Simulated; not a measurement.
Base system: TiS2 in the CdI2 type structure (space group P-3m1, No. 164; a = 3.410 Å, c = 5.741 Å; layered, stacked along the Cartesian z axis).

Structures relaxed with r2SCAN+rVV10, PAW, 500 eV (no SOC).

Base:

Simulated powder pattern, Mo Kα, λ = 0.71073 Å (kinematic, ideal powder, no thermal factors, no anomalous dispersion; the 10 strongest lines at most, above 2 %, up to 2θ = 40°):

| 2θ (°) | I/Imax (%) | hkl |
|---|---|---|
| 7.10 | 55 | (001) |
| 15.55 | 100 | (011) |
| 19.88 | 58 | (012) |
| 24.06 | 32 | (110) |
| 25.57 | 24 | (103) |
| 28.78 | 15 | (201) |
| 31.41 | 13 | (202) |
| 37.77 | 14 | (114) |
| 37.85 | 12 | (121) |
| 39.95 | 12 | (122) |

Perturbation: a fraction x = 0.25 of the S sites is given to Te, ordered in a cell of 6 atoms (starting symmetry Pm) and fully relaxed.

Starting cell:

```xyz
6
Lattice="-3.5243 0.0000 0.0000 0.0000 0.0000 -5.9332 0.0000 -6.1043 0.0000" Properties=species:S:1:pos:R:3 pbc="T T T"
Ti     0.0000     0.0000     0.0000
Ti    -1.7622    -3.0522     0.0000
S     -3.5243    -4.0695    -4.4801
Te    -1.7622    -1.0174    -4.4801
S     -1.7622    -5.0869    -1.4531
S     -3.5243    -2.0348    -1.4531
```

After the change:

Simulated powder pattern, Mo Kα, λ = 0.71073 Å (kinematic, ideal powder, no thermal factors, no anomalous dispersion; the 10 strongest lines at most, above 2 %, up to 2θ = 40°):

```csv
2θ (°),I/Imax (%),hkl
6.55,57,(001)
6.71,27,(100)
9.40,17,(101)
14.93,50,(2 0 -1)
15.10,17,(1 1 -1)
15.14,100,(111)
18.92,31,(1 1 -2)
18.97,21,(112)
23.49,33,(310)
24.01,27,(1 1 -3)
```

The indices refer to each structure's own conventional cell; one index is shown for lines that coincide. The space group is now Pm (No. 6).

Each cell is one ordered arrangement of few atoms, which overstates ordering effects compared with a random alloy. Stability against distortions was not tested. All final runs are without spin polarisation.
